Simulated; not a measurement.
The reference is SiC in the zinc blende structure (space group F-43m, No. 216; a = 4.380 Å). Axes: x, y, z lie along the cube axes.

Computed with PBE/PAW, spin-orbit coupling left out.

Strains are applied to the cell and any free atomic positions relax; under biaxial strain the out-of-plane vector relaxes too.

One change was made to it. Results:

The valence-band top at Γ (three highest levels, from the VBM) goes from 0.00, 0.00, 0.00 eV to 0.00, -0.31, -0.31 eV; the shortest interatomic distance grows by 0.0254 Å (1.896 Å → 1.922 Å); the electron mass goes from 0.68 mₑ along k, 0.23 mₑ across (at X) to 0.64 mₑ along k, 0.24 mₑ across (at X).

Problem. What was done to the base?
A. biaxial strain −1.50 %, plane normal [001], relaxed out of plane
B. biaxial strain +1.00 %, plane normal [001], relaxed out of plane
C. biaxial strain +3.00 %, plane normal [001], relaxed out of plane

Solution. C, biaxial strain +3.00 %, plane normal [001], relaxed out of plane. For comparison, the valence-band top at Γ in the other runs: biaxial strain −1.50 %, plane normal [001], relaxed out of plane gives 0.00, 0.00, -0.18 eV; biaxial strain +1.00 %, plane normal [001], relaxed out of plane gives 0.00, -0.11, -0.11 eV.

The levels and masses belong to the bands next to the band gap. Masses are band curvatures over ±0.01 Å⁻¹ around the edge. Along k means along the line from Γ to the band edge. No phonon test of stability was made.
